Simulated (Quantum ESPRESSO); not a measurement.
# Parameter sweep on Al4C3 (R-3m, 7 atoms in the cell)

Space group R-3m, hexagonal axes (No. 166); a = b = 3.333 Å, c = 24.916 Å, α = β = 90.00°, γ = 120.00°

```csv
atom,site,symmetry,x,y,z
Al,6c,3m,0.0000,0.0000,0.1301
Al,6c,3m,0.0000,0.0000,0.2935
C,6c,3m,0.0000,0.0000,0.2167
C,3a,-3m,0.0000,0.0000,0.0000
```
(The calculation used a cell of 7 atoms; values per cell refer to that cell.)

Base run A: PBEsol, GBRV 1.5 ultrasoft (PBESOL) pseudopotentials in Quantum ESPRESSO 7.5, self-consistent single point.

Its settings: ecutwfc = 40 Ry; ecutrho = 200 Ry; occupations = fixed; potentials = {Al: al_pbesol_v1.uspp.F.UPF, C: c_pbesol_v1.2.uspp.F.UPF}; K_POINTS = automatic 8 8 8 0 0 0; nbnd = 18; conv_thr = 1e-08 Ry.

The starting cell comes from a database of computed structures (which also holds hypothetical and non-ambient phases and stackings), without a prior relaxation at this level.

ΔF is the free energy per atom less that of run A. 

| run | diagonalization, diago_david_ndim | ΔF (meV/atom) | pressure (GPa) | largest force (eV/Å) | gap on the mesh (eV) | iterations |
|---|---|---|---|---|---|---|
| A | default, default | 0.00 | 0.89 | 0.073 | 1.248 | 11 |
| B | paro, default | 0.00 | 0.89 | 0.073 | 1.248 | 10 |
| C | rmm-davidson, default | 0.00 | 0.89 | 0.073 | 1.248 | 12 |
| D | rmm-paro, default | 0.00 | 0.89 | 0.073 | 1.248 | 12 |
| E | default, 3 | 0.00 | 0.89 | 0.073 | 1.248 | 10 |

Runs B, C, D, E ended on the same solution as A (within 1 meV/atom).
